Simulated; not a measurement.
Band edges of zincblende AlN (F-43m) under biaxial stress in the (001) plane

Cell and atoms are relaxed with PBEsol to each stress (compression positive); bands and masses by r2SCAN with spin-orbit coupling, rigid bands (plane waves, PAW). Strains are changes of length against the unloaded cell.

```cif
data_Al4N4
_chemical_formula_sum 'Al4 N4'
_space_group_name_H-M_alt 'F-43m'
_space_group_IT_number 216
_space_group_name_Hall 'F -4 2 3'
_cell_length_a 4.37774
_cell_length_b 4.37774
_cell_length_c 4.37774
_cell_angle_alpha 90.000
_cell_angle_beta 90.000
_cell_angle_gamma 90.000
loop_
_atom_site_label
_atom_site_type_symbol
_atom_site_symmetry_multiplicity
_atom_site_Wyckoff_symbol
_atom_site_fract_x
_atom_site_fract_y
_atom_site_fract_z
_atom_site_occupancy
Al1 Al 4 a 0.00000 0.00000 0.00000 1
N1 N 4 d 0.75000 0.75000 0.75000 1
```
(The calculation used a cell of 2 atoms; values per cell refer to that cell.)

```json
[
 {"stress (GPa)": "-18.00", "strain [001] (%)": "-14.27", "strain [100] (%)": "10.09", "gap (eV)": "3.334", "mₑ* [001]": "0.32", "mₑ* [100]": "0.50", "mₕ* [001]": "0.37", "mₕ* [100]": "1.61"},
 {"stress (GPa)": "-13.50", "strain [001] (%)": "-9.16", "strain [100] (%)": "6.89", "gap (eV)": "3.334", "mₑ* [001]": "0.38", "mₑ* [100]": "0.43", "mₕ* [001]": "0.46", "mₕ* [100]": "1.58"},
 {"stress (GPa)": "-9.00", "strain [001] (%)": "-4.98", "strain [100] (%)": "4.04", "gap (eV)": "3.500", "mₑ* [001]": "0.44", "mₑ* [100]": "0.38", "mₕ* [001]": "0.64", "mₕ* [100]": "1.59"},
 {"stress (GPa)": "-4.50", "strain [001] (%)": "-2.10", "strain [100] (%)": "1.81", "gap (eV)": "3.716", "mₑ* [001]": "0.48", "mₑ* [100]": "0.35", "mₕ* [001]": "1.07", "mₕ* [100]": "1.52"},
 {"stress (GPa)": "0", "strain [001] (%)": "0", "strain [100] (%)": "0", "gap (eV)": "3.931", "mₑ* [001]": "0.38", "mₑ* [100]": "0.38", "mₕ* [001]": "1.44", "mₕ* [100]": "1.44"},
 {"stress (GPa)": "4.50", "strain [001] (%)": "1.63", "strain [100] (%)": "-1.54", "gap (eV)": "3.845", "mₑ* [001]": "0.35", "mₑ* [100]": "0.40", "mₕ* [001]": "1.88", "mₕ* [100]": "1.02"},
 {"stress (GPa)": "9.00", "strain [001] (%)": "2.96", "strain [100] (%)": "-2.90", "gap (eV)": "3.759", "mₑ* [001]": "0.36", "mₑ* [100]": "0.39", "mₕ* [001]": "2.0", "mₕ* [100]": "0.88"},
 {"stress (GPa)": "13.50", "strain [001] (%)": "4.08", "strain [100] (%)": "-4.11", "gap (eV)": "3.673", "mₑ* [001]": "0.37", "mₑ* [100]": "0.39", "mₕ* [001]": "2.3", "mₕ* [100]": "0.81"}
]
```

[001] is the normal of the loaded plane; [010] strains as [100]. Masses are conductivity masses at 300 K in electron masses.

Question: From the two loads next to zero, find the biaxial modulus and the ratio of out-of-plane to in-plane strain.

Answer: Between -4.50 and 4.50 GPa the strain along [100] changes by -3.35 % and that along [001] by 3.73 %. The modulus is 9.00/0.0335 = 270 GPa and the ratio of the strains 1.11 (PBEsol, atoms relaxed). For a cubic (001) plane the ratio is 2C₁₂/C₁₁ and the modulus C₁₁ + C₁₂ − 2C₁₂²/C₁₁, which gives C₁₁ ≈ 290 GPa and C₁₂ ≈ 160 GPa.

Question: Is the response still linear at the largest tension?

Answer: The modulus predicts 6.70 % at -18.00 GPa; the table has 10.09 %, so the crystal is softer there.

Question: How fast does the gap move on either side of zero load?

Answer: Under tension, (3.716 − 3.931) eV over -4.50 GPa = 48 meV/GPa, or about -12 eV per unit strain; under compression, (3.845 − 3.931) eV over 4.50 GPa = -19 meV/GPa, or about 5.6 eV per unit strain. The two slopes part by 67 meV/GPa; gaps are resolved to about 0.01 eV, which allows 4 meV/GPa, so they differ, even in sign: the gap has a turning point near zero load.

Question: Take the carrier density and the relaxation time as fixed, so that ρ ∝ m*. What gauge factor (Δρ/ρ)/ε follows for current along [100] at the loads next to zero?

Answer: holes at 4.50 GPa: (1.02/1.44 − 1)/-0.0154 ≈ 19. These are means over a finite load; the small-strain gauge factor differs, most where the load has already emptied the upper valleys or bands. Carriers and loads whose mass moves by under 12 % aren't resolved and aren't listed. The change of shape, which adds a term of order 1 to 2, and that of the scattering between valleys or bands are left out.

Masses are those of dilute carriers in rigid bands with one relaxation time, without polarons. Third decimals of gaps are kept for the arithmetic. Every relaxation keeps the zincblende phase (space group I-4m2 under this load), so a transition, a distortion that breaks the symmetry or fracture can't show.

AlN (F-43m) is not the form stable at room temperature and pressure; it is a metastable, high-pressure, high- or low-temperature or hypothetical form.
